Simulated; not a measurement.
Start from SnO2 in the rutile structure (space group P4_2/mnm, No. 136; a = 4.7692 Å, c = 3.2120 Å). Axes: x, y, z lie along a, b, c of the conventional cell.

Computed with PBEsol (PAW; 420 eV plane waves; no spin-orbit coupling).

Base values:

The hole mass comes out as 1.7 mₑ along c, 1.3 mₑ across (at Γ).

Perturbation: the symmetric strain tensor [0.0144 -0.0008 -0.0028; -0.0008 0.0040 -0.0024; -0.0028 -0.0024 -0.0171]; the atoms relax in the strained cell.

Task: Estimate the effect on the stress and hole mass.

Result: The stress (xx, yy, zz, yz, xz, xy; compression positive) comes out as (-1.46, -0.74, 4.51, 0.40, 0.48, 0.30) GPa; the hole mass becomes 1.1 mₑ along x, 1.4 mₑ along y, 1.9 mₑ along z (at Γ) (base: 1.7 mₑ along c, 1.3 mₑ across (at Γ)).

The levels and masses belong to the bands next to the band gap. Masses are band curvatures over ±0.01 Å⁻¹ around the edge. No phonon test of stability was made. The base started in Imma and relaxed to P4_2/mnm at this level.
